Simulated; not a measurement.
The reference is V₂O₃ in the corundum structure (space group R-3c, No. 167; ferromagnetic).

```cif
data_O6V4
_chemical_formula_sum 'V4 O6'
_space_group_name_H-M_alt 'P 1'
_space_group_IT_number 1
_cell_length_a 5.48193
_cell_length_b 5.48193
_cell_length_c 5.48193
_cell_angle_alpha 53.950
_cell_angle_beta 53.950
_cell_angle_gamma 53.950
loop_
_space_group_symop_operation_xyz
  'x, y, z'
loop_
_atom_site_label
_atom_site_type_symbol
_atom_site_fract_x
_atom_site_fract_y
_atom_site_fract_z
_atom_site_occupancy
V1 V 0.84742 0.84742 0.84742 1
V2 V 0.65258 0.65258 0.65258 1
V3 V 0.15258 0.15258 0.15258 1
V4 V 0.34742 0.34742 0.34742 1
O1 O 0.06173 0.43827 0.75000 1
O2 O 0.75000 0.06173 0.43827 1
O3 O 0.43827 0.75000 0.06173 1
O4 O 0.93827 0.56173 0.25000 1
O5 O 0.25000 0.93827 0.56173 1
O6 O 0.56173 0.25000 0.93827 1
```

All numbers come from r2SCAN, no SOC.

One change was made to it. Results:

| quantity | base | after |
|---|---|---|
| largest site moment | 1.54 μB | 1.53 μB |
| volume per atom | 10.00 Å³ | 9.88 Å³ |

Name the change that was made.
(A) pressure 3 GPa
(B) pressure 0.3 GPa
(C) pressure 0.7 GPa

A, pressure 3 GPa. For comparison, the volume per atom in the other runs: pressure 0.3 GPa gives 9.99 Å³; pressure 0.7 GPa gives 9.97 Å³.

The magnetic state is the one reached from the starting moments; the real material's order can differ, and small cells can't hold many antiferromagnetic ones. Load acts through the strain it causes; cell and atoms are relaxed under it. Whether these cells are dynamically stable was not tested. No Hubbard U is applied, and correlation can decide whether such a compound is a metal.
